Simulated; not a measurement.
## SrHfO3/KNbO3 cubic perovskite (001) superlattice Hf5K4Nb3Sr4O24 on KNbO3, with like interfaces (SrHfO3 and KNbO3 held in this type, which need not be the stable form; untilted and non-polar, as the cell's symmetry holds it, where a distortion can lie lower)…

A (001) superlattice of 4 unit cells of SrHfO3 and 4 of KNbO3 (both in the cubic perovskite type), in-plane lattice that of KNbO3; the last plane of KNbO3 is replaced by that of SrHfO3, so both interfaces are alike; the cell holds Sr4O24Hf5K4Nb3 (SrHfO3 and KNbO3 held in this type, which need not be the stable form; untilted and non-polar, as the cell's symmetry holds it, where a distortion can lie lower).

Method: PBE (plane waves to 420 eV, PAW). Scalar-relativistic, without spin–orbit coupling; the runs are not spin-polarised. Its k-point mesh 9×9×1, Fermi–Dirac width 0.05 eV.

- period = 33.32 Å
- in-plane lattice vector = 4.026 Å
- strain of bulk SrHfO3 held on this lattice, in plane and along the normal = -2.99 %, then +1.43 %
- PBE gap of the superlattice by band count = none: with Hf in place of one Nb the cell is one electron short of filled bands, so that it is a hole-doped metal by its electron count, not through PBE's too small gaps
- band offsets = not given, since the middle of a layer isn't like its bulk (the averaged potential bends, or planes rumple or pair)

```xyz
40
Lattice="4.0264 0.0000 0.0000 0.0000 4.0264 0.0000 0.0000 0.0000 33.3198" Properties=species:S:1:pos:R:3 pbc="T T T"
Sr     0.0000     0.0000     1.9034
O      2.0132     2.0132     2.1330
Hf     2.0132     2.0132     4.1711
O      2.0132     0.0000     4.3630
O      0.0000     2.0132     4.3630
Sr     0.0000     0.0000     6.2607
O      2.0132     2.0132     6.3573
Hf     2.0132     2.0132     8.4498
O      2.0132     0.0000     8.4498
O      0.0000     2.0132     8.4498
Sr     0.0000     0.0000    10.6388
O      2.0132     2.0132    10.5422
Hf     2.0132     2.0132    12.7284
O      2.0132     0.0000    12.5366
O      0.0000     2.0132    12.5366
Sr     0.0000     0.0000    14.9962
O      2.0132     2.0132    14.7666
Hf     2.0132     2.0132    16.9969
O      2.0132     0.0000    16.7311
O      0.0000     2.0132    16.7311
K      0.0000     0.0000    19.0620
O      2.0132     2.0132    19.0866
Nb     2.0132     2.0132    21.0650
O      2.0132     0.0000    21.0854
O      0.0000     2.0132    21.0854
K      0.0000     0.0000    23.0956
O      2.0132     2.0132    23.1026
Nb     2.0132     2.0132    25.1097
O      2.0132     0.0000    25.1097
O      0.0000     2.0132    25.1097
K      0.0000     0.0000    27.1238
O      2.0132     2.0132    27.1167
Nb     2.0132     2.0132    29.1543
O      2.0132     0.0000    29.1340
O      0.0000     2.0132    29.1340
K      0.0000     0.0000    31.1573
O      2.0132     2.0132    31.1327
Hf     2.0132     2.0132    -0.0973
O      2.0132     0.0000     0.1684
O      0.0000     2.0132     0.1684
```
